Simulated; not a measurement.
**Short convergence ladders for a (111) slab of Pb (cut from a parent of space group no. 225; 4 atoms in the cell)**

```xyz
4
Lattice="3.4897 0.0000 0.0000 1.7448 3.0221 0.0000 0.0000 0.0000 22.5479" Properties=species:S:1:pos:R:3 pbc="T T T"
Pb     3.4897     2.0148     7.0000
Pb     0.0000     0.0000     9.8493
Pb     1.7448     1.0074    12.6986
Pb     3.4897     2.0148    15.5479
```

Base method: PBE (plane waves, PAW).

Base settings: basis.ecutwfc = 30.9 Ry; kpoints.mp_grid.grid = 10 10 1; hamiltonian.xc = pbe; hamiltonian.pseudopotentials = {kind: paw} (the program's default PAW files); scf.occupations.method = gaussian; scf.occupations.width = 0.0073 Ry.

The count of work is k-points × plane waves × bands × iterations; it is no time. 

**The vacuum**

The mesh stays at the base's, so the ladder's end is converged at best in this setting alone.

Only quantities that move along the ladder and can be compared are tabulated.

```csv
vacuum between outermost atoms (Å),free energy less the last step's (meV/atom),largest difference of a force vector from the last step's (eV/Å),count of work / last
3.0,-10.78,0.707,0.30
4.0,16.37,0.104,0.38
5.0,16.22,0.050,0.41
6.0,8.21,0.033,0.44
7.0,3.54,0.015,0.40
8.0,1.41,0.006,0.43
10.0,0.19,0.001,0.48
12.0,0.02,0.000,0.53
14.0,0.00,0.000,0.59
17.0,0.00,0.000,0.66
20.0,0.00,0.000,0.74
25.0,0.00,0.000,0.87
30.0,0.00,0.000,1.0
```

Smallest vacuum between outermost atoms (Å) that holds the free energy within 5 meV/atom of the last step, with all finer ones: 7.0, at 0.40 of the last step's count of work; the step before is off by 8.2 meV/atom.

Smallest vacuum between outermost atoms (Å) that holds the forces within 0.02 eV/Å of the last step, with all finer ones: 7.0, at 0.40 of the last step's count of work; the step before is off by 0.033 eV/Å.

Two neighbours can agree and both be off: 4.0 and 5.0 differ by 0.15 meV/atom in the free energy, yet lie about 16 meV/atom from the last step.

The mesh has a single k-point across the vacuum. Where the vacuum is thin, bands disperse from slab to slab and this mesh doesn't sample it, so the differences there mix the slabs' true interaction with a k-point error, and their size and sign aren't those of the interaction alone.

**The depth of the slab**

On a (111) slab of Pb (cut from a parent of space group no. 225; 1 atoms in the cell), and deeper slabs.

Surface energy = (E_slab − N e_bulk)/2A, with e_bulk from the bulk crystal on its finest mesh (364 k-points); errors per atom of slab and bulk, whose meshes differ, grow with N.

The mesh stays at the base's, so the ladder's end is converged at best in this setting alone.

Only quantities that move along the ladder and can be compared are tabulated.

```tsv
atoms	unrelaxed surface energy (J/m²)	count of work / last
1	0.409	0.039
2	0.258	0.078
3	0.324	0.15
4	0.231	0.20
5	0.305	0.32
6	0.266	0.43
7	0.285	0.55
8	0.278	0.69
10	0.286	1.0
```

Smallest size that holds the unrelaxed surface energy within 0.05 J/m² of the last step, with all finer ones: 5, at 0.32 of the last step's count of work; the step before is off by 0.056 J/m².

On the base run: the starting cell has typed, rounded lattice constants, without a prior relaxation at this level. The slab is cut from that crystal, and its faces are unrelaxed. Its lattice was rescaled by up to half a per cent.

Left out of this page: 1 run of the series outside the window shown, repeating another row's setting, or not comparable.

Keys are those of the program.
